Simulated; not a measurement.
Step 2 of the relaxation of Co on the W site in monolayer 1H WS2, charge 0: positions (Å) and forces (eV/Å). Calculation: PBE, PAW (plane waves to 420 eV). 3×3×1 Γ-centred k-points, spin-polarised from a moment of 3 μB. The relaxation began from host sites, with small random moves.

```
48
Lattice="12.7496 0.0000 0.0000 -6.3748 11.0415 0.0000 0.0000 0.0000 20.0000" Properties=species:S:1:pos:R:3:forces:R:3 pbc="T T T"
Co     0.0741     1.7651    10.0030    0.0622   -0.2318   -0.0532
S      1.6710     0.8695    11.5736   -0.0769    0.0831   -0.0656
S      1.6798     0.8746     8.3983   -0.0975   -0.0334    0.1831
W     -1.6009     4.6201     9.9925   -0.3086   -0.4120   -0.1763
S     -0.0363     3.6039    11.4895    0.2331    0.3124    0.4499
S     -0.0079     3.6407     8.4762   -0.1126    0.2644   -0.3473
W     -3.1722     7.3529    10.0012   -0.0226    0.0658   -0.0933
S     -1.5799     6.4367    11.5694   -0.0740    0.0806    0.1270
S     -1.5895     6.4520     8.4160   -0.0170   -0.0353   -0.0160
W     -4.7182    10.1206    10.0095   -0.1291    0.0847   -0.2423
S     -3.1352     9.1841    11.5684   -0.0736   -0.0327    0.0803
S     -3.1411     9.1882     8.4293   -0.0991   -0.0277    0.0214
W      3.2198     1.7898     9.9749   -0.3015    0.2376    0.0036
S      4.7993     0.9083    11.5707    0.1073    0.0320    0.0201
S      4.8293     0.9033     8.4129   -0.0425    0.0317    0.0524
W      1.5077     4.6663    10.0066    0.6191   -0.8320   -0.2194
S      3.1247     3.6574    11.5162    0.0669    0.1137    0.3262
S      3.1079     3.6785     8.4548    0.1960    0.0304   -0.1744
W     -0.0044     7.3763     9.9936    0.1715    0.0701   -0.0813
S      1.5880     6.4810    11.5679   -0.0306    0.0144    0.1651
S      1.5838     6.4771     8.4099   -0.0172   -0.0171    0.0670
W     -1.5506    10.1141     9.9984   -0.2239    0.0124   -0.0765
S      0.0221     9.1988    11.5805   -0.0801    0.0664   -0.0379
S      0.0139     9.2015     8.4056   -0.0077    0.0387    0.0983
W      6.3861     1.8336    10.0030   -0.0439    0.1740   -0.0908
S      7.9744     0.9255    11.5786   -0.0496   -0.0122   -0.0458
S      7.9656     0.9280     8.4105    0.0266   -0.0094    0.0668
W      4.7450     4.6041     9.9895    0.2200    0.1035   -0.0592
S      6.3560     3.6909    11.5539   -0.0242    0.0133    0.1249
S      6.3656     3.6812     8.4379   -0.0584    0.0811   -0.0473
W      3.1863     7.3778     9.9906   -0.1623   -0.0475   -0.0614
S      4.7780     6.4562    11.5545   -0.0092   -0.1174    0.0802
S      4.7759     6.4566     8.4232    0.0404   -0.0848   -0.0404
W      1.5836    10.1395     9.9926    0.0849   -0.2918    0.0214
S      3.1544     9.2034    11.5745    0.0578   -0.0359    0.0308
S      3.1678     9.2192     8.4194    0.0501   -0.1216    0.0447
W      9.5627     1.8216     9.9916   -0.3854    0.4540   -0.0184
S     11.1237     0.9159    11.5575    0.3282   -0.1718    0.1090
S     11.1608     0.8865     8.4676    0.1860    0.1948   -0.1397
W      7.9726     4.6058    10.0015   -0.1521   -0.0748   -0.0611
S      9.5700     3.6570    11.5567   -0.0526    0.1938    0.0898
S      9.5608     3.6743     8.4354    0.0470    0.0188   -0.1278
W      6.3765     7.3810     9.9916   -0.0255   -0.0452   -0.0613
S      7.9640     6.4531    11.5627    0.0126   -0.0400    0.1009
S      7.9725     6.4481     8.4292   -0.0362    0.0040   -0.0288
W      4.7363    10.1298    10.0144    0.1368    0.1453   -0.1112
S      6.3831     9.2345    11.5483    0.0248   -0.0753    0.2255
S      6.3796     9.2549     8.4480    0.0432   -0.1713   -0.0124
```

The cell's energy here lies 0.15 eV above the relaxed end, reached after 6 steps.
